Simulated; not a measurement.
Start of a relaxation of tetragonal HfO2 with Y and F, 48 sites, prepared with a machine-learned potential:

```yaml
crystal:
  lattice:
    - [7.20873, 7.20873, 0.00000]
    - [-7.20873, 7.20873, 0.00000]
    - [0.00000, 0.00000, 5.26406]
  atoms:
    - { symbol: Y, position: [0.25351, 0.50351, 0.52023] }
    - { symbol: Hf, position: [0.49160, 0.74160, 0.49091] }
    - { symbol: Hf, position: [0.24730, 0.99518, 0.51413] }
    - { symbol: Hf, position: [0.49292, 0.23745, 0.47944] }
    - { symbol: Hf, position: [0.74518, 0.49730, 0.51413] }
    - { symbol: Hf, position: [0.98745, 0.74292, 0.47944] }
    - { symbol: Hf, position: [0.73944, 0.98944, 0.50745] }
    - { symbol: Hf, position: [0.98367, 0.23367, 0.48467] }
    - { symbol: Hf, position: [0.99009, 0.50320, 0.98496] }
    - { symbol: Hf, position: [0.24351, 0.74409, 0.99680] }
    - { symbol: Hf, position: [0.98986, 0.99369, 0.01011] }
    - { symbol: Hf, position: [0.25320, 0.24009, 0.98496] }
    - { symbol: Hf, position: [0.49409, 0.49351, 0.99680] }
    - { symbol: Hf, position: [0.73837, 0.73907, 0.00210] }
    - { symbol: Hf, position: [0.48907, 0.98837, 0.00210] }
    - { symbol: Hf, position: [0.74369, 0.23985, 0.01011] }
    - { symbol: F, position: [0.11880, 0.36880, 0.34654] }
    - { symbol: O, position: [0.37751, 0.62751, 0.27339] }
    - { symbol: O, position: [0.10853, 0.88663, 0.32889] }
    - { symbol: O, position: [0.36191, 0.11961, 0.28588] }
    - { symbol: O, position: [0.63663, 0.35853, 0.32889] }
    - { symbol: O, position: [0.86961, 0.61191, 0.28588] }
    - { symbol: O, position: [0.61743, 0.86743, 0.30586] }
    - { symbol: O, position: [0.86039, 0.11038, 0.29548] }
    - { symbol: O, position: [0.15025, 0.40025, 0.86957] }
    - { symbol: O, position: [0.37731, 0.62731, 0.79769] }
    - { symbol: O, position: [0.14643, 0.90741, 0.84014] }
    - { symbol: O, position: [0.38228, 0.11828, 0.78745] }
    - { symbol: O, position: [0.65741, 0.39643, 0.84014] }
    - { symbol: O, position: [0.86828, 0.63228, 0.78745] }
    - { symbol: O, position: [0.63401, 0.88401, 0.81217] }
    - { symbol: O, position: [0.88735, 0.13735, 0.79971] }
    - { symbol: O, position: [0.11543, 0.62970, 0.20374] }
    - { symbol: O, position: [0.36380, 0.87391, 0.20188] }
    - { symbol: O, position: [0.10660, 0.14010, 0.16847] }
    - { symbol: O, position: [0.37970, 0.36543, 0.20374] }
    - { symbol: O, position: [0.62391, 0.61380, 0.20188] }
    - { symbol: O, position: [0.86687, 0.86188, 0.18995] }
    - { symbol: O, position: [0.61188, 0.11687, 0.18995] }
    - { symbol: O, position: [0.89010, 0.35660, 0.16847] }
    - { symbol: O, position: [0.11977, 0.65413, 0.71108] }
    - { symbol: O, position: [0.38243, 0.87332, 0.69421] }
    - { symbol: O, position: [0.14487, 0.15465, 0.66106] }
    - { symbol: O, position: [0.40413, 0.36977, 0.71108] }
    - { symbol: O, position: [0.62332, 0.63243, 0.69421] }
    - { symbol: O, position: [0.88809, 0.88738, 0.68786] }
    - { symbol: O, position: [0.63738, 0.13809, 0.68786] }
    - { symbol: O, position: [0.90465, 0.39487, 0.66106] }
```

Level of theory: PBE (plane waves to 420 eV, PAW). Spin–orbit coupling is left out. Its k-point mesh 2×2×4, Fermi–Dirac width 0.01 eV.

Held fixed: nothing of the cell; free forces relaxed under 0.03 eV/Å.

### Question
What does it relax into, and how much energy is released?

### Answer
The energy falls by 0.369 eV, and the end has space group Cm, which the start had and the run cannot lower.

```yaml
crystal:
  lattice:
    - [7.03018, 7.51012, -0.01541]
    - [-7.03018, 7.51012, -0.01541]
    - [0.00000, -0.01125, 5.26276]
  atoms:
    - { symbol: Y, position: [0.25085, 0.50085, 0.52828] }
    - { symbol: Hf, position: [0.48607, 0.73607, 0.47532] }
    - { symbol: Hf, position: [0.24347, 0.98990, 0.50189] }
    - { symbol: Hf, position: [0.49014, 0.23407, 0.47783] }
    - { symbol: Hf, position: [0.73990, 0.49347, 0.50189] }
    - { symbol: Hf, position: [0.98407, 0.74014, 0.47783] }
    - { symbol: Hf, position: [0.73849, 0.98849, 0.49465] }
    - { symbol: Hf, position: [0.98298, 0.23298, 0.48879] }
    - { symbol: Hf, position: [0.98334, 0.49723, 0.99658] }
    - { symbol: Hf, position: [0.23476, 0.73825, 0.01021] }
    - { symbol: Hf, position: [0.98974, 0.99038, 0.01006] }
    - { symbol: Hf, position: [0.24723, 0.23334, 0.99658] }
    - { symbol: Hf, position: [0.48825, 0.48476, 0.01021] }
    - { symbol: Hf, position: [0.73419, 0.73818, 0.00805] }
    - { symbol: Hf, position: [0.48818, 0.98419, 0.00805] }
    - { symbol: Hf, position: [0.74038, 0.23974, 0.01006] }
    - { symbol: F, position: [0.11651, 0.36651, 0.34411] }
    - { symbol: O, position: [0.36783, 0.61783, 0.27776] }
    - { symbol: O, position: [0.11490, 0.87244, 0.31646] }
    - { symbol: O, position: [0.36539, 0.10994, 0.29204] }
    - { symbol: O, position: [0.62244, 0.36490, 0.31646] }
    - { symbol: O, position: [0.85994, 0.61539, 0.29204] }
    - { symbol: O, position: [0.61555, 0.86555, 0.30846] }
    - { symbol: O, position: [0.86239, 0.11239, 0.30074] }
    - { symbol: O, position: [0.14853, 0.39853, 0.86800] }
    - { symbol: O, position: [0.38032, 0.63032, 0.79525] }
    - { symbol: O, position: [0.15372, 0.90921, 0.83422] }
    - { symbol: O, position: [0.39148, 0.12885, 0.79589] }
    - { symbol: O, position: [0.65921, 0.40372, 0.83422] }
    - { symbol: O, position: [0.87885, 0.64148, 0.79589] }
    - { symbol: O, position: [0.64884, 0.89884, 0.81966] }
    - { symbol: O, position: [0.89637, 0.14637, 0.81146] }
    - { symbol: O, position: [0.10629, 0.62308, 0.20188] }
    - { symbol: O, position: [0.36670, 0.86289, 0.19092] }
    - { symbol: O, position: [0.11016, 0.12839, 0.18368] }
    - { symbol: O, position: [0.37308, 0.35629, 0.20188] }
    - { symbol: O, position: [0.61289, 0.61670, 0.19092] }
    - { symbol: O, position: [0.86612, 0.86346, 0.18682] }
    - { symbol: O, position: [0.61346, 0.11612, 0.18682] }
    - { symbol: O, position: [0.87839, 0.36016, 0.18368] }
    - { symbol: O, position: [0.12663, 0.66036, 0.70857] }
    - { symbol: O, position: [0.39689, 0.88519, 0.68228] }
    - { symbol: O, position: [0.14820, 0.15365, 0.66758] }
    - { symbol: O, position: [0.41036, 0.37663, 0.70857] }
    - { symbol: O, position: [0.63519, 0.64689, 0.68228] }
    - { symbol: O, position: [0.89919, 0.89850, 0.67880] }
    - { symbol: O, position: [0.64850, 0.14919, 0.67880] }
    - { symbol: O, position: [0.90365, 0.39820, 0.66758] }
```
